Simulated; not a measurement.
Start from InRh in the CsCl type structure (space group Pm-3m, No. 221; a = 3.1895 Å; relaxed with 0.1 eV smearing).

All numbers come from Kohn–Sham DFT with the PBEsol functional, run with PAW and 420 eV plane waves, without spin-orbit coupling.

For the base:

- Pressure: 0.0 GPa
- Band gap: zero

Now apply this change: the cell is scaled by 1.0395 in all directions, atoms relaxed at fixed cell.

What happens to the pressure?

The pressure goes from zero to -15.0 GPa.

What does the calculation give for the energy relative to the base after the change?

The energy grows by 105 meV/atom.

Predict the new band gap.

The band gap remains zero.

The cells carry an imposed strain or load. Stability against distortions was not tested. The final runs are not spin-polarised.
